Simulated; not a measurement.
For SiS₂ (I-42d, No. 122; start mp-7583; the tetragonal high-pressure form, relaxed here at zero pressure; the ambient-pressure phase is orthorhombic), PBE (plane waves, PAW) gives:

```
Item                        Result
------------------  --------------
lattice constant a         5.652 Å
c axis length              8.718 Å
formation enthalpy  -0.631 eV/atom
```

### Question
What does PBE-D3(BJ) (PAW) give for the same quantities?

### Answer

- lattice constant a: 5.396 Å (falls by 4.5 %)
- lattice parameter c: 8.766 Å (goes up by 0.6 %)
- formation enthalpy: -0.666 eV/atom (moves by -0.035 eV/atom)

Changes are worked out from the printed values.

Unless a cell is named, each level is at its own relaxed cell (PBE 23.21, PBE-D3(BJ) 21.27 Å³/atom).

Caveats: the relaxation could not lower the start's symmetry, so the cell can be a saddle point above a distorted one (PBE, PBE-D3(BJ)). The program's density-functional and Hartree–Fock values are scalar-relativistic unless marked +SOC, with PAW data made under PBE.

A start named mp-… is a Materials Project structure.
